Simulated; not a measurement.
The reference is AlAs in the zinc blende structure (space group F-43m, No. 216; a = 5.6743 Å). Axes: x, y, z lie along the cube axes.

The change: the symmetric strain tensor [-0.0001 0.0126 -0.0129; 0.0126 0.0153 0.0009; -0.0129 0.0009 -0.0081]; the atoms relax in the strained cell.

Levels (PAW, earlier PAW set): PBEsol (420 eV, no spin-orbit coupling); r2SCAN (500 eV, scalar-relativistic without spin-orbit coupling).

The geometry is relaxed with PBEsol.

```
Property                       Result
--------------------  ---------------
PBEsol band gap               1.10 eV
PBEsol pressure             -0.48 GPa
PBEsol gap character  indirect, Γ → V
```

Problem. Predict the band gap, pressure and gap character from r2SCAN.

Solution. The band gap goes up by 0.45 eV to 1.55 eV; the pressure stays essentially unchanged (-0.48 GPa against -0.42 GPa); the gap character stays indirect, Γ → V.

Single points use the geometry relaxed with PBEsol. Their cutoffs differ, which shifts pressures a little. No phonon test of stability was made. k-point labels follow each cell's own Brillouin zone.
